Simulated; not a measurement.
Start from MgO in the rock salt structure (space group Fm-3m, No. 225; a = 4.254 Å). Axes: x, y, z lie along the cube axes.

Computed with Kohn–Sham DFT with the PBE functional, run with PAW and 420 eV plane waves, no spin-orbit coupling.

Base values:

The band gap comes out as 4.46 eV and the valence-band top at Γ is 0.00, 0.00, 0.00 eV.

The change: tensor shear ε_xy = +0.57 % (engineering shear γ = 0.0114); the atoms relax in the strained cell.

Estimate the effect on the stress, band gap and valence-band top at Γ.

The stress (xx, yy, zz, yz, xz, xy; compression positive) is (0.02, 0.02, 0.00, 0.00, 0.00, -1.61) GPa; the band gap shrinks by 0.04 eV, from 4.46 eV to 4.42 eV; the valence-band top at Γ (three highest levels, from the VBM) changes from 0.00, 0.00, 0.00 eV to 0.00, -0.04, -0.08 eV.

Whether these cells are dynamically stable was not tested.
